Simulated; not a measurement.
SrTe (Pm-3m, No. 221, 2 atoms in the cell; start mp-10653; a measured phase of this formula has another space group) was calculated with G0W0@HSE06 (plane waves, hard PAW, contour deformation, complete-basis limit).

Settings: largest k mesh 6×6×6 (not extrapolated in the mesh).

Cell (relaxed with PBEsol):

```xyz
2
Lattice="4.0248 0.0000 0.0000 0.0000 4.0248 0.0000 0.0000 0.0000 4.0248" Properties=species:S:1:pos:R:3 pbc="T T T"
Sr     0.0000     0.0000     0.0000
Te     2.0124     2.0124     2.0124
```

**Question.** Give the computed band gap.

**Answer.** 
* **band gap**: 1.68 eV

Note: GW on a hybrid start was not checked against another program; the gap holds a correction of +0.18 eV to the complete basis.

Spin–orbit coupling is not included; with these elements it can move the gap by several tenths of an eV or more.

The computed numbers hold no vibrational or temperature effects.

A start named mp-… is a Materials Project structure, which need not be a measured phase.
